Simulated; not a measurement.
A structure of (MgO)2/(TiN)2 rock salt (001) superlattice on MgO off equilibrium:

```xyz
8
Lattice="3.0078 0.0000 0.0000 0.0000 3.0078 0.0000 0.0000 0.0000 8.5072" Properties=species:S:1:pos:R:3 pbc="T T T"
Mg     0.0000     0.0000     0.0000
O      1.5039     1.5039     0.0000
Mg     1.5039     1.5039     2.1268
O      0.0000     0.0000     2.1268
Ti     0.0000     0.0000     4.2536
N      1.5039     1.5039     4.2536
Ti     1.5039     1.5039     6.3804
N      0.0000     0.0000     6.3804
```

Computed with PBE (plane waves to 420 eV, PAW). No spin–orbit coupling; the runs are not spin-polarised. Its k-point mesh 12×12×5, Fermi–Dirac width 0.05 eV.

Task: What forces act on the atoms (eV/Å, in the order given), and what is the pressure?

Result: 
```
atom     Fx     Fy      Fz
----  -----  -----  ------
Mg1   0.000  0.000   0.028
O2    0.000  0.000   0.804
Mg3   0.000  0.000  -0.028
O4    0.000  0.000  -0.804
Ti5   0.000  0.000   1.756
N6    0.000  0.000  -0.316
Ti7   0.000  0.000  -1.756
N8    0.000  0.000   0.316
```

Pressure: 0.24 GPa.
